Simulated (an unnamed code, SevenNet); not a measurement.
For MgO2H2 (P-3m1, No. 164), the machine-learned potential SevenNet-0 (trained on PBE and PBE+U data) gives:

* **lattice constant a**: 3.188 Å
* **lattice parameter c**: 4.896 Å

What does r²SCAN (PAW; the unnamed code) give for the same quantities?


- lattice constant a: 3.144 Å (drops by 1.4 %)
- lattice parameter c: 4.678 Å (decreases by 4.5 %)

Changes are worked out from the printed values.

Unless a cell is named, each level is at its own relaxed cell (SevenNet-0 8.62, r²SCAN 8.01 Å³/atom).

The unnamed code's density-functional and Hartree–Fock values are scalar-relativistic unless marked +SOC, with PAW data made under PBE.
